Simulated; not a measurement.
V_Ti in TiSi2 (Fddd) (start: the Ti site; 48-site cell, 4×5×4 shifted sampling), charge 0. Calculation: PBE, PAW (plane waves to 420 eV).

| Property | Result |
|---|---|
| total energy of the defect cell | -57863.8710 eV |
| total energy of the perfect cell | -60367.4025 eV |
| μ(Ti) in hcp Ti, atoms added −1 | -2499.6668 eV |
| Δμ(Ti), Ti-rich | -1.418 eV |

### Question
Work out the formation energy.

### Answer
E_f = E(defect) − E(perfect) − Σ n μ = 2503.531 − (2501.085) = 2.45 eV.
